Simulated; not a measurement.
The reference is CdTe in the zinc blende structure (space group F-43m, No. 216; a = 6.618 Å). Axes: x, y, z lie along the cube axes.

All numbers come from plane-wave PAW DFT at the PBE level (unnamed code 420 eV), no spin-orbit coupling.

For the base:

| Property | Result |
|---|---|
| Band gap | 0.59 eV |

Now apply this change: biaxial strain +3.45 %, plane normal [111], relaxed out of plane (Cartesian); in-plane vectors clamped, the third vector and the atoms free.

How does this affect the out-of-plane strain?

The out-of-plane strain comes out as -2.48 %.

What happens to the in-plane stress?

The mean in-plane stress (compression positive) amounts to -2.0 GPa.

What does the calculation give for the band gap after the change?

The band gap shrinks by 0.202 eV (0.59 eV → 0.38 eV).

With Te present, leaving out spin-orbit coupling can change the band edges. No phonon test of stability was made.
